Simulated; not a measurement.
# Carrier properties of ZnS under load (space group P6_3mc)

Data:

```
CELL_PARAMETERS angstrom
      3.75073     0.00000     0.00000
     -1.87536     3.24822     0.00000
      0.00000     0.00000     6.16148
ATOMIC_POSITIONS crystal
  Zn 0.33333 0.66667 0.00055
  Zn 0.66667 0.33333 0.50055
  S  0.33333 0.66667 0.37445
  S  0.66667 0.33333 0.87445
```

Calculation: PBE with spin-orbit coupling, rigid bands (plane waves, PAW). Condition of this run: hydrostatic pressure of 2 GPa (compression positive) (the target of the relaxation). Geometry: cell and atoms relaxed with PBEsol, then loaded as said.

```json
{
  "band_gap": "2.38 eV",
  "electron conductivity mass (300 K, dilute)": "0.21 (x), 0.21 (y), 0.177 (z) mₑ",
  "hole conductivity mass (300 K, dilute)": "1.01 (x), 1.01 (y), 1.51 (z) mₑ",
  "effective density of states N_c (300 K)": "2.1e18 cm⁻³",
  "effective density of states N_v (300 K)": "3.4e19 cm⁻³",
  "density_of_states_mass_electrons": "0.192 mₑ",
  "density_of_states_mass_holes": "1.21 mₑ",
  "Seebeck coefficient, n-type 1e19 cm⁻³, 300 K": "-112 μV/K",
  "Seebeck coefficient, p-type 1e19 cm⁻³, 300 K": "357 μV/K"
}
```

Rigid bands; masses and Seebeck coefficients take one relaxation time τ for all states and one kind of carrier; polarons and phonon drag are left out. Geometry: cell and atoms relaxed with PBEsol.

ZnS under load (space group P6_3mc) is not the form stable at room temperature and pressure; it is a metastable, high-pressure, high- or low-temperature or hypothetical form.
